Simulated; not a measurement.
The reference is La2O3 (space group P-3m1, No. 164; a = 3.940 Å, c = 6.188 Å).

The values are results of Kohn–Sham DFT with the PBE functional, run with PAW and 420 eV plane waves, spin-orbit coupling left out, earlier PAW set, not measurements.

For the base:

The gap character is indirect, L → M. The gap between the host's bands is 3.83 eV.

Now apply this change: 0.166 electrons added to each cell, a density of 2.0×10^21 cm⁻³, with a uniform compensating background at fixed cell and a 300 K Fermi–Dirac width.

Problem. What does the calculation give for the gap character after the change?

Solution. The gap character changes from indirect, L → M to indirect, H–A (29 % along) → M.

Problem. Estimate the effect on the Fermi level from band edge.

Solution. The Fermi level relative to the doped band's edge (positive inside the band; to 0.05 eV) comes out as +0.10 eV.

Problem. Estimate the effect on the gap between the host's bands.

Solution. The gap between the host's bands is nearly the same (3.83 eV against 3.84 eV).

Charged cell with a jellium background: band edges are those of the host's band count, energies are not comparable with the neutral cell, and many-body gap narrowing is missing. No phonon test of stability was made.
